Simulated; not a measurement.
A computed series for hypothetical CdI2 type HfO2: carrier doping

Base system: HfO₂ in the CdI2 type structure (space group P-3m1, No. 164; a hypothetical phase, not in the database extracts checked; layered, stacked along the Cartesian z axis).

HfO2 is taken in the trigonal space group P-3m1 (No. 164), the CdI2 type structure, Pearson symbol hP3. Conventional cell: a = 3.240 Å, b = 3.240 Å, c = 4.663 Å, α = 90.00°, β = 90.00°, γ = 120.00°. Hf on 1a sees 6 O at 2.108 Å (octahedral). O on 2d has 3 Hf at 2.108 Å (trigonal pyramidal). (Neighbours: up to the widest gap in distance over summed covalent radii, below 1.35, at either atom; cation-cation and far metal-metal contacts left out.)

Carriers are added at fixed cell with a uniform background, and the atoms relax within it; all runs are without spin polarisation, so magnetic states of the doped cells were not tried; the Fermi–Dirac width is that of 300 K.

Levels (PAW, earlier PAW set): PBE-D3(BJ) (420 eV, no spin-orbit coupling); r2SCAN+rVV10 (500 eV, no spin-orbit coupling).

The base cell above is that of PBE-D3(BJ); each level relaxes its own structures.

Notes on the quantities. Fermi level from band edge: Fermi level relative to the doped band's edge (positive inside the band; to 0.05 eV).

| case | Fermi level from band edge, PBE-D3(BJ) | Fermi level from band edge, r2SCAN+rVV10 |
|---|---|---|
| electrons 1.5×10^21 cm⁻³ | +0.10 eV | +0.10 eV |
| electrons 2.0×10^21 cm⁻³ | +0.15 eV | [?] |
| electrons 3.0×10^21 cm⁻³ | +0.20 eV | +0.15 eV |
| electrons 2.0×10^22 cm⁻³ | +0.75 eV | [?] |
| holes 1.5×10^21 cm⁻³ | +0.05 eV | +0.05 eV |
| holes 2.0×10^21 cm⁻³ | +0.05 eV | +0.05 eV |
| holes 3.0×10^21 cm⁻³ | +0.05 eV | [?] |
| holes 2.0×10^22 cm⁻³ | +0.25 eV | [?] |

Q: Complete the table.

A: 
- electrons 2.0×10^21 cm⁻³, Fermi level from band edge, r2SCAN+rVV10: +0.10 eV
- electrons 2.0×10^22 cm⁻³, Fermi level from band edge, r2SCAN+rVV10: +0.75 eV
- holes 3.0×10^21 cm⁻³, Fermi level from band edge, r2SCAN+rVV10: +0.05 eV
- holes 2.0×10^22 cm⁻³, Fermi level from band edge, r2SCAN+rVV10: +0.25 eV

The two levels differ by at most about 0.05 eV. Near ties aside, they put the cases in the same order.

Charged cell with a jellium background: band edges are those of the host's band count, energies are not comparable with the neutral cell, and many-body gap narrowing is missing. With Hf present, leaving out spin-orbit coupling can change the band edges. Stability against distortions was not tested.
